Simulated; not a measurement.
Take ZrS$_{2}$ in the CdI2 type structure (space group P-3m1, No. 164; a = 3.578 Å, c = 5.540 Å; layered, stacked along the Cartesian z axis) as the base. Axes: x lies along a and z along c of the hexagonal cell.

Level of theory: PBEsol-D3(BJ), PAW, 420 eV (no spin-orbit coupling).

Strains are applied to the cell and any free atomic positions relax.

One change was made to it. Results:

```csv
quantity,base,after
smallest direct gap,1.22 eV,1.08 eV
"valence-band top at Γ (three highest levels, from the VBM)","0.00, -0.35, -0.35 eV","0.00, -0.49, -0.49 eV"
shortest interatomic distance,253.4 pm,253.0 pm
largest internal atomic displacement,–,0.022 Å
```

### Question
Which change produced these results?
A) uniaxial strain ε_zz = +3.00 %
B) uniaxial strain ε_zz = −1.00 %
C) uniaxial strain ε_zz = −2.00 %

### Answer
C, uniaxial strain ε_zz = −2.00 %. For comparison, the valence-band top at Γ in the other runs: uniaxial strain ε_zz = −1.00 % gives 0.00, -0.42, -0.42 eV; uniaxial strain ε_zz = +3.00 % gives 0.00, -0.16, -0.16 eV.

No phonon test of stability was made. A zero or small gap of ZrS2 can be the functional's error rather than a property of the material.
